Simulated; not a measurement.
All values below come from PBE (plane waves to 420 eV, PAW).

Host crystal: rock-salt TiC, a metal or without a clear band gap (PBE).

Electrostatic potential energy of an electron, averaged over planes parallel to the surface, in eV from the Fermi level, for S on the 1x1 (100) surface of rock-salt TiC (cut with top plane C + Ti), one in a 2x2 cell, started at the site 'bridge C-Ti (span 2.2 Å)':

```tsv
z (Å)	V (eV)
5.10	4.45
5.38	4.45
5.67	4.45
5.95	4.44
6.23	4.44
6.52	4.43
6.80	4.41
7.08	4.38
7.37	4.29
7.65	4.13
7.93	3.76
8.22	3.00
8.50	1.35
8.78	-2.59
9.07	-9.87
9.35	-15.97
9.63	-16.14
9.92	-11.10
10.20	-5.18
10.48	-1.31
10.77	-1.41
11.05	-5.94
11.33	-13.03
11.62	-17.41
11.90	-15.38
12.18	-8.84
12.47	-2.95
12.75	-0.67
13.03	-2.83
13.32	-8.65
13.60	-15.25
13.88	-17.47
14.17	-13.24
14.45	-6.14
14.73	-1.48
15.02	-1.23
15.30	-5.28
15.58	-11.80
15.87	-16.78
16.15	-16.09
16.43	-10.03
16.72	-3.43
17.00	-0.27
17.28	0.51
17.57	1.10
17.85	1.68
18.13	2.54
18.42	3.72
18.70	4.37
18.98	4.61
19.27	4.71
19.55	4.74
19.83	4.76
20.12	4.76
20.40	4.77
20.68	4.77
20.97	4.77
21.25	4.77
21.53	4.77
21.82	4.77
22.10	4.77
```

Set-up: 33 atoms, 6.6 Å thick at the start under the adsorbate (thin: gaps and levels are the slab's own); mesh 5x5x1; 0.1 eV smearing; dipole correction on; 16 atoms held, the rest relaxed; start symmetry kept, larger cells not searched; no spin, no spin-orbit, no U, no dispersion correction. At the end it is bonded to C + 4 Ti. In PBE it is, or lies within 0.03 eV of, the lowest of the starts that converged.

Question: The surface cell has an area of 37.55 Å². What dipole along the normal does the step between the two vacuum levels imply?

Answer: the top vacuum level lies 0.32 eV above the bottom one; p = −ε₀ A ΔV (ε₀ = 0.005526 e/(V·Å)) gives -0.07 e·Å a cell.
